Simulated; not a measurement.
Start from WTe$_{2}$ (space group Fm-3m, No. 225; a = 6.569 Å; a hypothetical phase, not in the database extracts checked).

Levels (PAW): PBEsol (420 eV, no SOC); PBEsol+SOC (420 eV, noncollinear with spin-orbit coupling).

The geometry is relaxed with PBEsol.

- PBEsol pressure = 0.0 GPa

With PBEsol+SOC at the same geometry, the pressure goes from zero to 0.2 GPa.

Single points use the geometry relaxed with PBEsol. The spin-orbit shifts are approximate. Stability against distortions was not tested. The runs without spin-orbit coupling are not spin-polarised. WTe2 has a high density of states at the Fermi level and may be magnetic at this level.
